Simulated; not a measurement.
```xyz
24
Lattice="10.7782 0.0348 -0.5441 0.0175 5.2753 0.0229 0.5188 0.0265 5.6506" Properties=species:S:1:pos:R:3 pbc="T T T"
Sn     1.6918     2.7389     3.7707
Ce     7.1577     2.6635     3.8385
Sn     4.2407     2.5567     1.5678
Ce     9.5591     2.7517     1.0186
Ce     4.4374     5.2363     4.1743
Ce     9.9833     5.4678     3.9258
Sn     1.5087     0.1257     1.0051
Sn     6.7821    -0.0850     0.7592
O      0.8707     1.6094     5.3323
O      6.2563     0.9073     4.8574
O      5.2459     3.7347     0.1955
O     10.5245     4.4846     0.1245
O      5.3197     3.6350     3.0092
O     10.7305     3.7536     2.8574
O      0.6378     1.2835     2.4992
O      5.7783     1.1534     2.0695
O      2.6143     4.2262     4.9400
O      8.4550     4.0579     5.0049
O      3.1809     1.1887     0.4459
O      8.2233     1.3232    -0.0577
O      3.3301     1.6577     3.2552
O      8.6996     1.5585     2.7543
O      2.5945     3.9297     2.1236
O      7.9519     4.0802     2.0816
```

These are PBE (plane waves to 420 eV, PAW) values and carry that method's errors. Spin–orbit coupling is left out; the runs are not spin-polarised; cerium has no Hubbard term. Its k-point mesh 2×4×4, Fermi–Dirac width 0.01 eV.

Give the composition and order of this alloy cell, and its volume, bond lengths and gap.

A 24-atom cell of (Ce,Sn)O2 started in the monoclinic (baddeleyite) structure, site fractions Ce 0.500, Sn 0.500, short-range order -0.14 among the nearest mixed sites of the first mixed sublattice (0 is random, a negative value favours unlike neighbours), space group P1 at the end.
The volume per atom comes out as 13.45 Å³ and the Ce–O bonds (within 1.22 times the sum of covalent radii) is 2.432 Å on average, from 2.154 to 3.075 (32). The O–Sn bonds (within 1.22 times the sum of covalent radii) is 2.123 Å on average, from 2.029 to 2.283 (24), the check of the structure type is not passed: over a tenth of the atoms count other neighbours than the ideal type within 1.2 times their shortest bond (scaled by covalent radii), so no mixing enthalpy is given and the PBE gap over the mesh and listed points off it is 1.78 eV.
